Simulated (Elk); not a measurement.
**Short convergence ladders for Ba (Im-3m, 1 atom in the cell)**

```
Ba
1.0
   -2.49745     2.49745     2.49745
    2.49745    -2.49745     2.49745
    2.49745     2.49745    -2.49745
Ba
1
Direct
  0.00000   0.00000   0.00000
```

Base method: PBE, all-electron FP-LAPW, Elk's shipped species files, APW+lo basis with extra local orbitals in Elk 10.2.4.

Base settings: xctype = 20; rgkmax = 8; stype = 3; swidth = 0.00367493 Ha; ngridk = 9 9 9; gmaxvr = 14 1/bohr; nxlo = 2; lorbcnd = true; lmaxi = 2.

**The width of Fermi-Dirac smearing**

In this ladder: ngridk = 15 15 15.

Narrow widths need finer meshes than wide ones, so the last steps can hold mesh noise.

Only quantities that move along the ladder and can be compared are tabulated; pressure and forces are left out, as mesh noise rules them at narrow widths.

| swidth | free energy less the last step's (meV/atom) | energy extrapolated to zero width less the last step's (meV/atom) |
|---|---|---|
| 0.0367493 Ha | -2251.13 | -411.51 |
| 0.0183747 Ha | -644.96 | -26.12 |
| 0.0110248 Ha | -214.08 | 17.74 |
| 0.00734986 Ha | -74.94 | 11.07 |
| 0.00367493 Ha | 0.00 | 0.00 |

Widest swidth that holds the free energy within 5 meV/atom: not settled: the last two steps still differ by 75 meV/atom, over half the tolerance, so the ladder does not show it.

Widest swidth that holds the energy extrapolated to zero width within 2 meV/atom: not settled: the last two steps still differ by 11 meV/atom, over half the tolerance, so the ladder does not show it.

The extrapolation to zero width removes most of the smearing's effect on the energy.

**The width of Gaussian smearing**

In this ladder: stype = 0; ngridk = 15 15 15.

Narrow widths need finer meshes than wide ones, so the last steps can hold mesh noise.

Only quantities that move along the ladder and can be compared are tabulated; pressure and forces are left out, as mesh noise rules them at narrow widths.

```csv
swidth,total energy (no entropy term) less the last step's (meV/atom)
0.0367493 Ha,447.34
0.0183747 Ha,113.07
0.0110248 Ha,31.88
0.00734986 Ha,12.78
0.00367493 Ha,2.54
0.00183747 Ha,0.00
```

Widest swidth that holds the total energy (no entropy term) within 5 meV/atom: not settled: the last two steps still differ by 2.5 meV/atom, over half the tolerance, so the ladder does not show it.

**The width of Methfessel-Paxton smearing**

In this ladder: stype = 1; ngridk = 15 15 15.

Narrow widths need finer meshes than wide ones, so the last steps can hold mesh noise.

Only quantities that move along the ladder and can be compared are tabulated; pressure and forces are left out, as mesh noise rules them at narrow widths.

| swidth | total energy (no entropy term) less the last step's (meV/atom) |
|---|---|
| 0.0367493 Ha | 77.87 |
| 0.0183747 Ha | -26.49 |
| 0.0110248 Ha | -4.32 |
| 0.00734986 Ha | -0.64 |
| 0.00367493 Ha | 0.17 |
| 0.00183747 Ha | 0.00 |

Widest swidth that holds the total energy (no entropy term) within 0.5 meV/atom of the last step, with all finer ones: 0.00367493 Ha; the step before is off by 0.64 meV/atom.

On the base run: the starting cell has typed, rounded lattice constants, without a prior relaxation at this level. Its lattice was rescaled by up to half a per cent. Values depend on the basis (sphere radii, cutoffs, local orbitals), which need not be converged.

Left out of this page: 6 runs of the series outside the window shown, repeating another row's setting, or not comparable.
